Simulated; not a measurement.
## SnSe (Cmcm, No. 63, 4 atoms in the cell; start mp-2168; a measured phase of this formula has another space group): bulk modulus B0 by level of theory

No measured value is used here.

```
level (code)     value (GPa)  cell (Å³/atom)
---------------  -----------  --------------
LDA            45.8           24.78
PBE            23.0           27.73
PBEsol         40.6           25.51
r²SCAN         26.7           27.35
```

LDA, PBE, PBEsol, r²SCAN: the bulk modulus is −V dP/dV from two relaxed cells at ±2 % in volume. LDA, PBE, PBEsol, r²SCAN: the relaxation could not lower the start's symmetry, so the cell can be a saddle point above a distorted one. Each level is taken at its own relaxed cell. Cutoffs differ between the levels. The program's density-functional and Hartree–Fock values are scalar-relativistic unless marked +SOC, with PAW data made under PBE.

A start named mp-… is a Materials Project structure, which need not be a measured phase.

The program is a code for electronic structure.
